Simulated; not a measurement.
# A computed series for ZnCu2SnSe4: pressure series

The parent structure is ZnCu$_{2}$SnSe$_{4}$ (space group I-42m, No. 121; a = 5.764 Å, c = 11.521 Å).

Cell and atoms are relaxed at each pressure.

Calculations: PBE (PAW; 420 eV plane waves; without spin-orbit coupling), earlier PAW set.

| variant | c/a ratio | shortest interatomic distance |
|---|---|---|
| base | 1.999 | 243.0 pm |
| pressure 3 GPa | 2.000 | 239.0 pm |
| pressure 7 GPa | 2.000 | 234.9 pm |
| pressure 15 GPa | 2.001 | 228.8 pm |
| pressure 30 GPa | 2.005 | 221.2 pm |

Load acts through the strain it causes; cell and atoms are relaxed under it. No phonon test of stability was made. No other phases were tried under pressure. The final runs are not spin-polarised.
